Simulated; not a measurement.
Defect migration in BeS (F-43m): interstitial Cu, charge state +1. Method: PBE, PAW (plane waves to 420 eV).

Settings: 64 host sites, the relaxed PBE lattice, a 2×2×2 k-point mesh shifted by half a step, smearing 0.01 eV, spin-restricted, no image-charge correction. Energies are static. The charge state is imposed; whether it is stable for some Fermi level was not computed. Sites that were not tried may lie lower.

The step: Cu moves alone to another site; the atom moves 2.11 Å along (-0.25, 0.25, 0.25) of the unit cell; the moving atom starts with neighbours 4 Be at 2.25; 6 S at 2.48 Å and ends with 6 Be at 2.51; 4 S at 2.22 Å.

Problem. Estimate the migration barrier of this step that PBE, PAW returns for this input.

Solution. 27 kJ/mol (0.284 eV); the way back takes slightly more, 0.296 eV, as the end site lies 0.012 eV lower. At the saddle the moving atom has neighbours 3 Be at 2.22 to 2.23; 3 S at 2.16 Å. The check of the saddle point's order was inconclusive, and it lies on a symmetry element of the cell, where a band can be held.
